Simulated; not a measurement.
The reference is Mg in the hcp (Mg type) structure (space group P6_3/mmc, No. 194; relaxed with 0.1 eV smearing).

```yaml
crystal:
  lattice:
    - [3.19522, 0.00000, 0.00000]
    - [-1.59761, 2.76714, 0.00000]
    - [0.00000, 0.00000, 5.19658]
  atoms:
    - { symbol: Mg, position: [0.66667, 0.33333, 0.75000] }
    - { symbol: Mg, position: [0.33333, 0.66667, 0.25000] }
```

Cartesian axes are those of the cell as printed.

Method: PBE, PAW, cutoff 420 eV, without spin-orbit coupling.

Strains are applied to the cell and any free atomic positions relax.

One change was made to it. Results:

| quantity | base | after |
|---|---|---|
| pressure (mean of the normal stresses, compression positive) | 0.0 GPa | 1.0 GPa |
| energy relative to the base (free energy F) | 0 meV/atom | +3.1 meV/atom |
| shortest interatomic distance | 318.7 pm | 313.4 pm |

Which change produced these results?
(A) uniaxial strain ε_zz = +2.50 %
(B) uniaxial strain ε_zz = −2.50 %
(C) uniaxial strain ε_zz = −3.00 %

B, uniaxial strain ε_zz = −2.50 %. For comparison, the shortest interatomic distance in the other runs: uniaxial strain ε_zz = −3.00 % gives 312.3 pm; uniaxial strain ε_zz = +2.50 % gives 319.5 pm.

Stability against distortions was not tested.
